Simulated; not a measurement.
BaAg2GeS4: stress against strain

BaAg2GeS4 (I-42m, 22.765 Å³/atom and stress up to 0.01 GPa in the relaxed cell, c along z) under an equal strain ε in the (001) plane with the normal axis free, as in a coherent film. PBEsol in a plane-wave DFT program (PAW, default set), 420 eV, 7×7×7 Γ-centred mesh, Fermi-Dirac smearing 0.05 eV; ions are relaxed, or left where forces stay under 0.02 eV/Å, within the symmetry of each cell. Stress is positive for a compressed cell.

Here s stands for strain and y for stress xx.

```
strain (%)  stress xx (GPa)
----------  ---------------
-1.50                  1.31
-0.75                  0.68
0.00                   0.00
0.75                  -0.70
1.50                  -1.42
3.00                      ?
```

Q: Using a straight line, estimate the missing y at s = 3.00 from the other rows, showing the fit.

A: Means: s 0, y -0.026. About the means, the sum of products is -5.1300 and the sum of squares of s is 5.6250; the slope is their ratio. Least squares gives y = -0.026 - 0.9120·s. Residuals (row less fit): -0.032, 0.022, 0.026, 0.010, -0.026; standard error 0.031 (degrees of freedom: 3). The slope gives the biaxial elastic modulus of this plane = 91 ± 1 GPa (± standard error of the fit, which holds the terms cut off). At the withheld row, y = -0.026 - 0.9120 × 3.00 = -2.762 GPa. The calculation gives -2.83 GPa, 0.068 GPa below the prediction (1.6 % of the range of y in the table). The row lies outside the fitted rows, so this is an extrapolation. From the scatter of the fitted rows alone, a prediction at this place has a standard error of 0.053 GPa, so the miss is 1.3 times that.

A polynomial of degree 2 through the 8 other runs of the series gives -2.97 there, so a quadratic term alone doesn't account for the miss; higher smooth terms may. The start is a measured cell from the literature; how it stands against other phases or cation orders wasn't checked. Rows are the converged runs of the series near zero and its far end; series whose fitted rows scatter by over a few per cent of the range, as at a crossing or softening among them, aren't shown in this form, nor equations of state whose B0' disagrees with the runs' pressures. Most that stay on the fit to the last digits aren't either.
